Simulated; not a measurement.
Some atoms of an NVE trajectory of CdTe (zinc blende), cell Cd32Te32, begun in the crystal structure [in the run: it stayed crystalline; mean temperature 301 K (target 300 K); density 5.42 g/cm³, volume +8 % from the start crystal's]; time step 4.0 fs, velocity Verlet. These are PBE, large-core Te (plane waves, PAW) values and carry that method's errors. On the run's last frame a denser k-mesh moved the forces by 0.010 eV/Å rms, the static pressure by -0.15 GPa and the free energy by -32 meV/atom, which is about how far such values are converged.

```csv
atom,mass (u),x y z (Å),v (Å/fs),F (eV/Å)
Cd3,112.414,3.48906 -0.01507 3.13958,0.000373 -0.001900 0.001846,-0.4732 -0.0596 -0.3116
Cd19,112.414,3.27068 6.65649 3.24826,0.003386 -0.001277 0.002818,0.6577 0.0524 -0.1746
Cd20,112.414,3.54394 9.89043 -0.14208,-0.000962 -0.002010 0.000590,-0.3972 0.2471 0.0737
Te22,127.600,1.68868 11.42147 1.56564,0.001432 0.000235 0.002263,0.3603 0.0311 0.2311
Cd27,112.414,3.34197 7.07136 9.81064,0.001142 0.001839 -0.001422,0.2867 -0.2732 -0.2375
Cd43,112.414,9.88913 -0.12975 10.02958,-0.000303 0.002535 0.002929,-0.2525 0.3585 -0.5639
Te48,127.600,11.56521 4.80560 11.53123,0.002305 -0.001287 0.001126,0.2640 0.2933 -0.5347
Te56,127.600,11.71260 11.50996 4.86156,0.001175 -0.001326 -0.002756,-0.1538 0.1426 0.4763
```

Problem. Give their positions one step later.

Solution. x' = x + vΔt + FΔt²/(2m), with 1 eV/(Å·u) = 0.0096485 Å/fs².
```csv
atom,x' y' z' (Å)
Cd3,3.49023 -0.02271 3.14675
Cd19,3.28468 6.65142 3.25941
Cd20,3.53982 9.88256 -0.13967
Te22,1.69462 11.42243 1.57483
Cd27,3.34673 7.07853 9.80479
Cd43,9.88774 -0.11936 10.04091
Te48,11.57459 4.80063 11.53541
Te56,11.71721 11.50475 4.85083
```
